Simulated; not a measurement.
Band offset of GaP/GaAs (10-10) on GaP by the potential line-up, from a (10-10) superlattice of 4 layers of GaP and 6 of GaAs (both in the wurtzite type), in-plane lattice that of GaP; the cell holds Ga20P8As12 (GaP and GaAs held in this type, which need not be the stable form). Offsets are the edge of GaAs less that of GaP.

Methods: PBE (plane waves to 420 eV, PAW); HSE06 (plane waves to 420 eV, PAW). Geometries and values that name no level are of the first. Spin–orbit coupling is left out; PBE gaps are too small against experiment. Its k-point mesh 8×5×1, Fermi–Dirac width 0.01 eV. HSE06 ran on meshes of its own (5×3×3); its edges and gaps are taken over the mesh and over extra points off it, mostly where PBE has its edges.

| quantity (eV) | GaP | GaAs |
|---|---|---|
| valence edge over the bulk's mean potential (HSE06) | 3.039 | 1.900 |
| conduction edge over the same (HSE06) | 5.115 | 2.731 |

In the superlattice the mean electrostatic potential energy in GaAs lies +1.786 eV against that in GaP (PBE).

Task: Work out the offsets and the type of alignment.

Result: Valence: 1.900 − (3.039) + (+1.786) = +0.647 eV. Conduction: 2.731 − (5.115) + (+1.786) = -0.598 eV. The junction is type I (straddling).
